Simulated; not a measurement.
An H-capped wurtzite AlN nanowire along [0001], 12 atoms a period besides the caps, off equilibrium:

```yaml
crystal:
  lattice:
    - [17.00000, 0.00000, 0.00000]
    - [0.00000, 18.00000, 0.00000]
    - [0.00000, 0.00000, 5.02000]
  atoms:
    - { symbol: Al, position: [0.40794, 0.44980, 0.00000] }
    - { symbol: N, position: [0.40794, 0.44980, 0.37600] }
    - { symbol: Al, position: [0.40794, 0.55020, 0.50000] }
    - { symbol: N, position: [0.40794, 0.55020, 0.87600] }
    - { symbol: Al, position: [0.50000, 0.39960, 0.50000] }
    - { symbol: N, position: [0.50000, 0.39960, 0.87600] }
    - { symbol: Al, position: [0.50000, 0.60039, 0.00000] }
    - { symbol: N, position: [0.50000, 0.60039, 0.37600] }
    - { symbol: Al, position: [0.59206, 0.44980, 0.00000] }
    - { symbol: N, position: [0.59206, 0.44980, 0.37600] }
    - { symbol: Al, position: [0.59206, 0.55020, 0.50000] }
    - { symbol: N, position: [0.59206, 0.55020, 0.87600] }
    - { symbol: H, position: [0.33328, 0.40909, 0.89944] }
    - { symbol: H, position: [0.35737, 0.42223, 0.44412] }
    - { symbol: H, position: [0.33328, 0.59091, 0.39944] }
    - { symbol: H, position: [0.35737, 0.57777, 0.94412] }
    - { symbol: H, position: [0.50000, 0.31819, 0.39944] }
    - { symbol: H, position: [0.50000, 0.34445, 0.94412] }
    - { symbol: H, position: [0.50000, 0.68181, 0.89944] }
    - { symbol: H, position: [0.50000, 0.65555, 0.44412] }
    - { symbol: H, position: [0.66672, 0.40909, 0.89944] }
    - { symbol: H, position: [0.64263, 0.42223, 0.44412] }
    - { symbol: H, position: [0.66672, 0.59091, 0.39944] }
    - { symbol: H, position: [0.64263, 0.57777, 0.94412] }
```

Level of theory: PBE (plane waves to 420 eV, PAW). Mesh 1×1×6. No spin polarisation. Periodic along z alone, with about 11 Å of vacuum beside it. An idealised model, cut from the bulk lattice. Fermi–Dirac width 0.02 eV.

Q: What forces act on the atoms (eV/Å, in the order given)?

A: 
| atom | Fx | Fy | Fz |
|---|---|---|---|
| Al1 | -0.711 | -0.411 | -0.059 |
| N2 | 0.350 | 0.202 | 0.497 |
| Al3 | -0.711 | 0.411 | -0.059 |
| N4 | 0.350 | -0.202 | 0.497 |
| Al5 | 0.000 | -0.821 | -0.059 |
| N6 | 0.000 | 0.404 | 0.497 |
| Al7 | 0.000 | 0.821 | -0.059 |
| N8 | 0.000 | -0.404 | 0.497 |
| Al9 | 0.711 | -0.411 | -0.059 |
| N10 | -0.350 | 0.202 | 0.497 |
| Al11 | 0.711 | 0.411 | -0.059 |
| N12 | -0.350 | -0.202 | 0.497 |
| H13 | -0.632 | -0.365 | -0.243 |
| H14 | 0.768 | 0.443 | -0.194 |
| H15 | -0.632 | 0.365 | -0.243 |
| H16 | 0.768 | -0.443 | -0.194 |
| H17 | 0.000 | -0.730 | -0.243 |
| H18 | 0.000 | 0.886 | -0.194 |
| H19 | 0.000 | 0.730 | -0.243 |
| H20 | 0.000 | -0.886 | -0.194 |
| H21 | 0.632 | -0.365 | -0.243 |
| H22 | -0.768 | 0.443 | -0.194 |
| H23 | 0.632 | 0.365 | -0.243 |
| H24 | -0.768 | -0.443 | -0.194 |
